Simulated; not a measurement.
Consider a (110) superlattice of 7 layers of AlSb and 7 of MgTe (both in the zinc blende type), in-plane lattice that of GaSb; the cell holds Al7Sb7Mg7Te7 (MgTe held in this type, which need not be the stable form); the substrate's cell, relaxed on its own mesh, departs from cubic by 0.3 %. Offsets are the edge of MgTe less that of AlSb.

These are PBE (plane waves to 420 eV, PAW) values and carry that method's errors. No spin–orbit coupling; with elements this heavy it can move edges by tenths of an eV. Its k-point mesh 6×4×1, Fermi–Dirac width 0.01 eV.

### Question
Predict its period, gap and band alignment.

### Answer
The period is 32.29 Å. The in-plane lattice vector is 4.400 Å. The strain of bulk AlSb held on this lattice, in plane and along the normal comes out as -0.05 and -0.38 %, then +0.17 % and the strain of bulk MgTe held on this lattice, in plane and along the normal is -4.42 and -4.75 %, then +4.63 %. The PBE gap of the superlattice over the mesh and listed points off it is 1.24 eV and the valence offset, MgTe less AlSb (PBE) is -0.92 eV. The conduction offset, MgTe less AlSb (PBE) is +0.04 eV.
